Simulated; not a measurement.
## CdGeAs2: carrier doping

Consider CdGeAs$_{2}$ in the chalcopyrite structure (space group I-42d, No. 122; a = 6.047 Å, c = 11.490 Å).

Carriers are added at fixed cell with a uniform background; the Fermi–Dirac width is that of 300 K.

All numbers come from an electronic-structure code, PBE, PAW, cutoff 420 eV, without spin-orbit coupling.

Notes on the quantities. Fermi level from band edge: Fermi level relative to the doped band's edge (positive inside the band; to 0.05 eV).

```json
[
 {"change": "undoped", "Fermi level from band edge": "–", "gap between the host's bands": "0.09 eV"},
 {"change": "electrons 3.0×10^21 cm⁻³", "Fermi level from band edge": "+1.00 eV", "gap between the host's bands": "0.09 eV"},
 {"change": "electrons 5.0×10^21 cm⁻³", "Fermi level from band edge": "+1.10 eV", "gap between the host's bands": "0.09 eV"},
 {"change": "electrons 7.0×10^21 cm⁻³", "Fermi level from band edge": "+1.15 eV", "gap between the host's bands": "0.10 eV"},
 {"change": "holes 3.0×10^21 cm⁻³", "Fermi level from band edge": "+0.40 eV", "gap between the host's bands": "0.09 eV"},
 {"change": "holes 5.0×10^21 cm⁻³", "Fermi level from band edge": "+0.50 eV", "gap between the host's bands": "0.09 eV"},
 {"change": "holes 7.0×10^21 cm⁻³", "Fermi level from band edge": "+0.55 eV", "gap between the host's bands": "0.09 eV"}
]
```

Carriers are added with a uniform compensating background; total energy and stress of such cells depend on the potential's zero and are not compared; many-body gap narrowing is missing at this level. Stability against distortions was not tested. A zero or small gap of CdGeAs2 can be the functional's error rather than a property of the material.
